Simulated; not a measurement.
A 48-atom cell of Sn on the Mo site in monolayer 1H MoS2, charge 0, off equilibrium (a step of a relaxation). The numbers are results of PBE, PAW (plane waves to 420 eV), not measurements. 3×3×1 Γ-centred k-points, no spin polarisation. The relaxation began from host sites, with small random moves.

```
48
Lattice="12.739 0.000 0.000 -6.369 11.032 0.000 0.000 0.000 20.000" Properties=species:S:1:pos:R:3 pbc="T T T"
Sn    -0.025     1.784    10.004
S      1.542     0.895    11.541
S      1.557     0.948     8.398
Mo    -1.558     4.635     9.970
S     -0.011     3.663    11.620
S     -0.049     3.648     8.457
Mo    -3.177     7.359    10.000
S     -1.590     6.428    11.559
S     -1.584     6.434     8.441
Mo    -4.790    10.112    10.059
S     -3.183     9.185    11.567
S     -3.191     9.188     8.434
Mo     3.193     1.810    10.052
S      4.786     0.918    11.564
S      4.778     0.913     8.444
Mo     1.640     4.585     9.966
S      3.183     3.627    11.530
S      3.237     3.703     8.424
Mo     0.007     7.356     9.994
S      1.596     6.442    11.567
S      1.586     6.441     8.440
Mo    -1.592    10.118    10.007
S      0.000     9.201    11.559
S     -0.002     9.185     8.440
Mo     6.365     1.846    10.000
S      7.955     0.922    11.558
S      7.956     0.917     8.444
Mo     4.779     4.599    10.008
S      6.363     3.676    11.556
S      6.377     3.675     8.434
Mo     3.191     7.360     9.996
S      4.778     6.429    11.569
S      4.785     6.440     8.440
Mo     1.596    10.110    10.008
S      3.183     9.202    11.563
S      3.184     9.184     8.439
Mo     9.590     1.841    10.048
S     11.148     0.970    11.531
S     11.204     0.905     8.435
Mo     7.959     4.605     9.997
S      9.544     3.736    11.570
S      9.537     3.725     8.405
Mo     6.374     7.349     9.995
S      7.970     6.436    11.559
S      7.953     6.438     8.439
Mo     4.820    10.120     9.959
S      6.341     9.244    11.549
S      6.386     9.141     8.461
```

### Question
Which atoms (counted from 1) feel the largest forces, and how much energy is released by the end of this relaxation?

### Answer

| atom | Fx | Fy | Fz | size (eV/Å) |
|---|---|---|---|---|
| S38 | -1.38 | -1.47 | 2.19 | 2.98 |
| S39 | -2.15 | -0.49 | -1.68 | 2.77 |
| Mo37 | -2.27 | 0.44 | -1.51 | 2.76 |
| S2 | 1.75 | -0.35 | 1.93 | 2.63 |
| Mo10 | 0.77 | -1.18 | -1.84 | 2.32 |
| Mo46 | -1.49 | -1.47 | 0.68 | 2.20 |
Relaxation lowers the energy by 2.03 eV.
